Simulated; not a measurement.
Take SnF₄ (space group I4/mmm, No. 139; a = 4.1053 Å, c = 8.1766 Å; layered, stacked along c, the Cartesian z axis) as the base.

Levels (PAW): PBEsol (420 eV, without spin-orbit coupling); r2SCAN (500 eV, spin-orbit coupling left out); HSE06 (420 eV, spin-orbit coupling left out).

One geometry, relaxed with PBEsol, under each level:

```json
[
 {"level": "PBEsol", "band gap": "3.29 eV", "lowest conduction level above the VBM at special points": "Γ 3.29 eV; M 4.35 eV; S₀ 5.55 eV; S 5.55 eV", "pressure": "0.00 GPa"},
 {"level": "r2SCAN", "band gap": "[?]", "lowest conduction level above the VBM at special points": "[?]", "pressure": "[?]"},
 {"level": "HSE06", "band gap": "5.57 eV", "lowest conduction level above the VBM at special points": "Γ 5.57 eV; M 6.72 eV; S₀ 8.05 eV", "pressure": "–"}
]
```

Task: Give the withheld r2SCAN results.

Result: 
- r2SCAN, band gap: 4.13 eV
- r2SCAN, lowest conduction level above the VBM at special points: Γ 4.13 eV; M 5.24 eV; S₀ 6.48 eV; S 6.48 eV
- r2SCAN, pressure: -1.96 GPa

Single points use the geometry relaxed with PBEsol. Their cutoffs differ, which shifts pressures a little. HSE06 was sampled on its mesh, a few special points and the semilocal edge points, so its gap is an upper bound. No phonon test of stability was made. No dispersion term is included in the PBEsol runs.
